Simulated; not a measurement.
A 32-atom cell of Sc on the Cu site in fcc Cu, charge 0, off equilibrium (a step of a relaxation). Calculation: PBE, PAW (plane waves to 420 eV). 6×6×6 shifted k-points, no spin polarisation. The relaxation began from host sites. No random moves were made, so the site's symmetry is held.

```
32
Lattice="7.260 0.000 0.000 0.000 7.260 0.000 0.000 0.000 7.260" Properties=species:S:1:pos:R:3 pbc="T T T"
Sc     0.000     0.000     0.000
Cu     0.000     1.835     1.835
Cu     1.835     0.000     1.835
Cu     1.835     1.835     0.000
Cu     0.000     0.000     3.630
Cu     0.000     1.835     5.425
Cu     1.835     0.000     5.425
Cu     1.821     1.821     3.630
Cu     0.000     3.630     0.000
Cu     0.000     5.425     1.835
Cu     1.821     3.630     1.821
Cu     1.835     5.425     0.000
Cu     0.000     3.630     3.630
Cu     0.000     5.425     5.425
Cu     1.821     3.630     5.439
Cu     1.821     5.439     3.630
Cu     3.630     0.000     0.000
Cu     3.630     1.821     1.821
Cu     5.425     0.000     1.835
Cu     5.425     1.835     0.000
Cu     3.630     0.000     3.630
Cu     3.630     1.821     5.439
Cu     5.425     0.000     5.425
Cu     5.439     1.821     3.630
Cu     3.630     3.630     0.000
Cu     3.630     5.439     1.821
Cu     5.439     3.630     1.821
Cu     5.425     5.425     0.000
Cu     3.630     3.630     3.630
Cu     3.630     5.439     5.439
Cu     5.439     3.630     5.439
Cu     5.439     5.439     3.630
```

Which atoms (counted from 1) feel the largest forces, and how much energy is released by the end of this relaxation?


```csv
atom,Fx,Fy,Fz,size (eV/Å)
Cu2,0.00,0.24,0.24,0.34
Cu3,0.24,0.00,0.24,0.34
Cu4,0.24,0.24,0.00,0.34
Cu6,0.00,0.24,-0.24,0.34
Cu7,0.24,0.00,-0.24,0.34
Cu14,0.00,-0.24,-0.24,0.34
Cu12,0.24,-0.24,0.00,0.34
Cu10,0.00,-0.24,0.24,0.34
Cu28,-0.24,-0.24,0.00,0.34
Cu23,-0.24,0.00,-0.24,0.34
Cu19,-0.24,0.00,0.24,0.34
Cu20,-0.24,0.24,0.00,0.34
```
Relaxation lowers the energy by 0.075 eV.
